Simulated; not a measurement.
# Response to strain in ZnO

The reference is ZnO in the wurtzite structure (space group P6_3mc, No. 186; a = 3.235 Å, c = 5.211 Å). Axes: x lies along a and z along c of the hexagonal cell.

Strains are applied to the cell and any free atomic positions relax; under biaxial strain the out-of-plane vector relaxes too; under stress the whole cell relaxes.

Levels (PAW): r2SCAN (500 eV, scalar-relativistic without spin-orbit coupling); HSE06 (420 eV, without spin-orbit coupling).

Band gaps by level, all at the geometries relaxed with r2SCAN:

```tsv
case	r2SCAN	HSE06
base	1.24 eV	2.53 eV
biaxial strain +4.48 %, plane normal [001], relaxed out of plane	1.26 eV	[?]
isotropic strain −2.94 %	1.37 eV	[?]
uniaxial strain ε_zz = +1.05 %	1.21 eV	2.49 eV
uniaxial strain ε_zz = +1.38 %	1.20 eV	[?]
uniaxial stress, 3 GPa tension along x	1.21 eV	2.49 eV
```

What belongs in the blanks?


- biaxial strain +4.48 %, plane normal [001], relaxed out of plane, HSE06: 2.52 eV
- isotropic strain −2.94 %, HSE06: 2.72 eV
- uniaxial strain ε_zz = +1.38 %, HSE06: 2.48 eV

Single points use the geometry relaxed with r2SCAN. Beyond what the load breaks, stability against distortions was not tested.
